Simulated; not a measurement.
# A computed series for Pb: response to strain

Base system: Pb in the fcc (Cu type) structure (space group Fm-3m, No. 225; a = 5.034 Å). Axes: x, y, z lie along the cube axes.

Strains are applied to the cell and any free atomic positions relax; under biaxial strain the out-of-plane vector relaxes too.

Calculations: PBE, no SOC.

Notes on the quantities. pressure: mean of the normal stresses, compression positive; energy relative to the base: free energy F.

| change | pressure | volume per atom | energy relative to the base | space group |
|---|---|---|---|---|
| base | 0.0 GPa | 31.89 Å³ | 0 meV/atom | Fm-3m (No. 225) |
| biaxial strain −0.81 %, plane normal [110], relaxed out of plane | 0.3 GPa | 31.66 Å³ | +0.7 meV/atom | Immm (No. 71) |
| isotropic strain −2.95 % | 4.6 GPa | 29.15 Å³ | +36 meV/atom | Fm-3m (No. 225) |
| isotropic strain +1.26 % | -1.4 GPa | 33.11 Å³ | +5.4 meV/atom | Fm-3m (No. 225) |
| uniaxial strain ε_zz = −2.18 % | 1.0 GPa | 31.20 Å³ | +2.5 meV/atom | I4/mmm (No. 139) |
| uniaxial strain ε_zz = −2.15 % | … | 31.20 Å³ | … | I4/mmm (No. 139) |

Q: Complete the table.

A: 
- uniaxial strain ε_zz = −2.15 %, pressure: 0.9 GPa
- uniaxial strain ε_zz = −2.15 %, energy relative to the base: +2.4 meV/atom

Without a gap, meshes like the base's 16×16×16 leave anisotropic stresses uncertain by several tenths of a GPa, and small strain energies with them. No phonon test of stability was made.
